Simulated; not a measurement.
System: Hg₃S₂F₂ (I2₁3, No. 199, 14 atoms in the cell; start COD 1528807). Method: PBEsol (PAW).

Settings: plane-wave cutoff 520 eV, 6×6×6 k mesh, Fermi–Dirac smearing 0.01 eV, scalar-relativistic PAW data made under PBE.

Cell (relaxed at this level):

```
CELL_PARAMETERS angstrom
     -4.06722     4.06722     4.06722
      4.06722    -4.06722     4.06722
      4.06722     4.06722    -4.06722
ATOMIC_POSITIONS crystal
  F  0.05431 0.05431 0.05431
  F  0.50000 0.00000 0.44569
  F  0.44569 0.50000 0.00000
  F  0.00000 0.44569 0.50000
  S  0.57777 0.57777 0.57777
  S  0.50000 0.00000 0.92223
  S  0.92223 0.50000 0.00000
  S  0.00000 0.92223 0.50000
  Hg 0.25000 0.57931 0.32931
  Hg 0.75000 0.92069 0.17069
  Hg 0.32931 0.25000 0.57931
  Hg 0.17069 0.75000 0.92069
  Hg 0.57931 0.32931 0.25000
  Hg 0.92069 0.17069 0.75000
```

Question: What does this level give for the band gap?

Answer: 
* **band gap**: 1.94 eV (on the SCF k mesh)

Note: the relaxation could not lower the start's symmetry, so the cell can be a saddle point above a distorted one.

Spin–orbit coupling is not included.

Static lattice: no zero-point or thermal effects.

Cost on a shared machine: around 14 core-minutes (rough).
